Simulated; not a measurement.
# A computed series for CsSnBr3: response to strain

The reference is CsSnBr₃ in the cubic perovskite structure (space group Pm-3m, No. 221; a = 5.896 Å). Axes: x, y, z lie along the cube axes.

Strains are applied to the cell and any free atomic positions relax; under stress the whole cell relaxes.

Calculations: DFT with PBE, PAW potentials and a 420 eV plane-wave cutoff, without spin-orbit coupling, earlier PAW set.

Before the change:

The band gap comes out as 0.65 eV.

Question: The aim is a band gap between 0.35 eV and 0.41 eV. Which of these changes reaches it?
A) uniaxial strain ε_xx = +3.76 %
B) uniaxial strain ε_xx = −1.06 %
C) uniaxial stress, 2 GPa compression along x

Answer: C, uniaxial stress, 2 GPa compression along x. It gives 0.39 eV; uniaxial strain ε_xx = +3.76 % gives 0.68 eV; uniaxial strain ε_xx = −1.06 % gives 0.58 eV. Changes not listed may reach it too

Stability under load was not tested beyond the relaxation. Many cubic perovskites are stable only at high temperature; tilts and polar distortions were not tested.
